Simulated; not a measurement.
A structure of Rh-slab on cBN(111), H below, bare-slab (a run towards one local minimum of the spacing) (facing Rh atop B, held by symmetry; layers strained to one cell) off equilibrium:

```
CELL_PARAMETERS angstrom
      2.54673     0.00000     0.00000
     -1.27336     2.20553     0.00000
      0.00000     0.00000    32.59300
ATOMIC_POSITIONS crystal
  N  0.33333 0.66667 0.30835
  B  0.66667 0.33333 0.32459
  N  0.66667 0.33333 0.37276
  B  0.00000 0.00000 0.38901
  N  0.00000 0.00000 0.43718
  B  0.33333 0.66667 0.45342
  H  0.33333 0.66667 0.27613
  Rh 0.33333 0.66667 0.52246
  Rh 0.66667 0.33333 0.58959
  Rh 0.00000 0.00000 0.65673
  Rh 0.33333 0.66667 0.72386
```

All values below come from PBE+D3(BJ) (plane waves to 420 eV, PAW). Scalar-relativistic, without spin–orbit coupling. Its k-point mesh 18×18×1, Fermi–Dirac width 0.05 eV. A dipole correction is on.

Problem. What forces act on the atoms (eV/Å, in the order given)?

Solution. 
| atom | Fx | Fy | Fz |
|---|---|---|---|
| N1 | 0.000 | 0.000 | 0.236 |
| B2 | 0.000 | 0.000 | 0.245 |
| N3 | 0.000 | 0.000 | -1.039 |
| B4 | 0.000 | 0.000 | 0.864 |
| N5 | 0.000 | 0.000 | -0.396 |
| B6 | 0.000 | 0.000 | 0.589 |
| H7 | 0.000 | 0.000 | 0.268 |
| Rh8 | 0.000 | 0.000 | -1.534 |
| Rh9 | 0.000 | 0.000 | 0.107 |
| Rh10 | 0.000 | 0.000 | 0.140 |
| Rh11 | 0.000 | 0.000 | 0.520 |
